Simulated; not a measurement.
Start of a relaxation of TiSe2 on TaSe2 (TaSe2 trigonal-prismatic (1H); TiSe2 octahedral (1T); layers strained to one cell):

```
CELL_PARAMETERS angstrom
      3.43743     0.00000     0.00000
     -1.71871     2.97690     0.00000
      0.00000     0.00000    27.56000
ATOMIC_POSITIONS crystal
  Se 0.66667 0.33333 0.32656
  Ta 0.33333 0.66667 0.38752
  Se 0.66667 0.33333 0.44848
  Se 0.00000 0.00000 0.56096
  Ti 0.66667 0.33333 0.61720
  Se 0.33333 0.66667 0.67344
```

Method: PBE (plane waves to 420 eV, PAW). No spin–orbit coupling; the runs are not spin-polarised. Its k-point mesh 15×15×1, Fermi–Dirac width 0.05 eV. A dipole correction is on.

Without a dispersion term the force test is met over a range of spacings. Held fixed: the whole cell; free forces relaxed under 0.012 eV/Å.

Q: What does it relax into, and how much energy is released?

A: The energy falls by 0.057 eV, and the end has space group P3m1, which the start had and the run cannot lower; the largest move of an atom within the cell is 0.446 Å (Se6).

```
CELL_PARAMETERS angstrom
      3.43743     0.00000     0.00000
     -1.71871     2.97690     0.00000
      0.00000     0.00000    27.56000
ATOMIC_POSITIONS crystal
  Se 0.66667 0.33333 0.31171
  Ta 0.33333 0.66667 0.37293
  Se 0.66667 0.33333 0.43410
  Se 0.00000 0.00000 0.57400
  Ti 0.66667 0.33333 0.63178
  Se 0.33333 0.66667 0.68962
```
